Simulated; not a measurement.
Start of a relaxation of (Si)7/(ZnS)7 zinc blende (110) superlattice on Si +1.0%:

```
CELL_PARAMETERS angstrom
      3.90773     0.00000     0.00000
      0.00000     5.52202     0.00000
      0.00000     0.00000    26.80954
ATOMIC_POSITIONS crystal
  Si 0.00000 0.00000 0.00000
  Si 0.50000 0.25000 0.00000
  Si 0.50000 0.50000 0.07165
  Si 0.00000 0.75000 0.07165
  Si 0.00000 0.00000 0.14331
  Si 0.50000 0.25000 0.14331
  Si 0.50000 0.50000 0.21496
  Si 0.00000 0.75000 0.21496
  Si 0.00000 0.00000 0.28661
  Si 0.50000 0.25000 0.28661
  Si 0.50000 0.50000 0.35826
  Si 0.00000 0.75000 0.35826
  Si 0.00000 0.00000 0.42992
  Si 0.50000 0.25000 0.42992
  Zn 0.50000 0.50000 0.50135
  S  0.00000 0.75000 0.50135
  Zn 0.00000 0.00000 0.57255
  S  0.50000 0.25000 0.57255
  Zn 0.50000 0.50000 0.64375
  S  0.00000 0.75000 0.64375
  Zn 0.00000 0.00000 0.71496
  S  0.50000 0.25000 0.71496
  Zn 0.50000 0.50000 0.78616
  S  0.00000 0.75000 0.78616
  Zn 0.00000 0.00000 0.85737
  S  0.50000 0.25000 0.85737
  Zn 0.50000 0.50000 0.92857
  S  0.00000 0.75000 0.92857
```

Calculation: PBE (plane waves to 420 eV, PAW). No spin–orbit coupling. Its k-point mesh 6×5×1, Fermi–Dirac width 0.01 eV.

Held fixed: cell quantities a, b, angles; free forces relaxed under 0.02 eV/Å.

### Question
What does it relax into, and how much energy is released?

### Answer
The energy falls by 0.350 eV, and the end has space group Pmm2, which the start had and the run cannot lower.

```
CELL_PARAMETERS angstrom
      3.90773     0.00000     0.00000
      0.00000     5.52202     0.00000
      0.00000     0.00000    26.86924
ATOMIC_POSITIONS crystal
  Si 0.00000 0.98349 0.00149
  Si 0.50000 0.22776 0.99978
  Si 0.50000 0.46605 0.07251
  Si 0.00000 0.71339 0.07086
  Si 0.00000 0.96847 0.14285
  Si 0.50000 0.21636 0.14376
  Si 0.50000 0.46790 0.21496
  Si 0.00000 0.71597 0.21496
  Si 0.00000 0.96847 0.28707
  Si 0.50000 0.21636 0.28615
  Si 0.50000 0.46605 0.35740
  Si 0.00000 0.71339 0.35906
  Si 0.00000 0.98349 0.42842
  Si 0.50000 0.22776 0.43014
  Zn 0.50000 0.50406 0.49792
  S  0.00000 0.77513 0.50101
  Zn 0.00000 0.04019 0.57274
  S  0.50000 0.28337 0.57408
  Zn 0.50000 0.53722 0.64439
  S  0.00000 0.78313 0.64351
  Zn 0.00000 0.03646 0.71496
  S  0.50000 0.28243 0.71496
  Zn 0.50000 0.53722 0.78553
  S  0.00000 0.78313 0.78640
  Zn 0.00000 0.04019 0.85718
  S  0.50000 0.28337 0.85583
  Zn 0.50000 0.50406 0.93199
  S  0.00000 0.77513 0.92891
```
